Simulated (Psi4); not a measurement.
Psi4 1.11, PBE0/def2-svp, scf_type pk: CC1=N[SiH2]C=C1[SiH3], 16 atoms. The geometry is a generated start, not checked to be a minimum at this level.

task: energy
method: pbe0
basis: def2-svp
memory: 7 GB
e_convergence: 1e-08
d_convergence: 1e-07
guess: auto, which took SAD (default)
diis_max_vecs: 10 (default)
scf_initial_accelerator: adiis (default)
dft_radial_points: 75 (default)
dft_spherical_points: 302 (default)
basis functions: 151
grid points: 338861

```xyz
16

C     -0.6543     2.0246    -0.1100
C      0.2288     0.8209     0.0527
N      1.5456     1.0843     0.3146
Si     2.4751    -0.3776     0.4840
C      0.9236    -1.3408     0.1695
C     -0.1820    -0.5319    -0.0408
Si    -1.8981    -1.1429    -0.3845
H     -1.1002     2.0216    -1.1092
H     -1.4457     2.0054     0.6453
H     -0.0873     2.9536     0.0102
H      2.9952    -0.5459     1.8627
H      3.4798    -0.5231    -0.5972
H      0.9811    -2.4158     0.1708
H     -2.8851    -0.7072     0.6433
H     -1.9565    -2.6338    -0.4063
H     -2.4202    -0.6913    -1.7050
```
Charge 0, spin multiplicity 1.

The reference run uses exact four-centre integrals (scf_type = pk). One run each, on a shared machine, so no times are given.

Settings tried, all else as in the reference:
- scf_type = cd, cholesky_tolerance = 1e-06
- scf_type = cd, cholesky_tolerance = 1e-05
- scf_type = dfdirj+link
- scf_type = dfdirj+cosx, cosx_radial_points_final = 50, cosx_spherical_points_final = 194
- scf_type = mem_df
- scf_type = cd, cholesky_tolerance = 0.001
- scf_type = cd, cholesky_tolerance = 0.01
- scf_type = cd, cholesky_tolerance = 0.0001 (default)
- scf_type = dfdirj+cosx, cosx_radial_points_final = 25, cosx_spherical_points_final = 50
- scf_type = dfdirj+cosx, cosx_radial_points_final = 75, cosx_spherical_points_final = 302
- scf_type = dfdirj+cosx
- scf_type = dfdirj+snlink

### Question
Which of these stay within 0.10 meV/atom in energy of the reference run?

### Answer
Within it: scf_type = cd, cholesky_tolerance = 1e-06. At the edge (between 0.75 and 1.33 times the tolerance): scf_type = cd, cholesky_tolerance = 1e-05. Outside: scf_type = mem_df; scf_type = dfdirj+cosx, cosx_radial_points_final = 75, cosx_spherical_points_final = 302; scf_type = dfdirj+cosx, cosx_radial_points_final = 50, cosx_spherical_points_final = 194; scf_type = dfdirj+link; scf_type = dfdirj+snlink; scf_type = dfdirj+cosx; scf_type = cd, cholesky_tolerance = 0.0001 (default); scf_type = cd, cholesky_tolerance = 0.001; scf_type = dfdirj+cosx, cosx_radial_points_final = 25, cosx_spherical_points_final = 50; scf_type = cd, cholesky_tolerance = 0.01.

| setting | energy against the reference |
|---|---|
| scf_type = cd, cholesky_tolerance = 1e-06 | −0.0050 meV/atom |
| scf_type = cd, cholesky_tolerance = 1e-05 | −0.092 meV/atom |
| scf_type = mem_df | −0.16 meV/atom |
| scf_type = dfdirj+cosx, cosx_radial_points_final = 75, cosx_spherical_points_final = 302 | −0.28 meV/atom |
| scf_type = dfdirj+cosx, cosx_radial_points_final = 50, cosx_spherical_points_final = 194 | −0.28 meV/atom |
| scf_type = dfdirj+link | −0.30 meV/atom |
| scf_type = dfdirj+snlink | −0.30 meV/atom |
| scf_type = dfdirj+cosx | −0.30 meV/atom |
| scf_type = cd, cholesky_tolerance = 0.0001 (default) | −1.4 meV/atom |
| scf_type = cd, cholesky_tolerance = 0.001 | −4.9 meV/atom |
| scf_type = dfdirj+cosx, cosx_radial_points_final = 25, cosx_spherical_points_final = 50 | +7.1 meV/atom |
| scf_type = cd, cholesky_tolerance = 0.01 | +11 meV/atom |

Total energies are compared; such shifts often cancel in part in energy differences. The DFDIRJ builders fit J, which adds its shift to that of exchange. Psi4 runs the final COSX grid once, on the density of the start grid. Also tried and not ranked: scf_type = direct (same energy as a listed run). The tolerance is a choice made for this comparison.
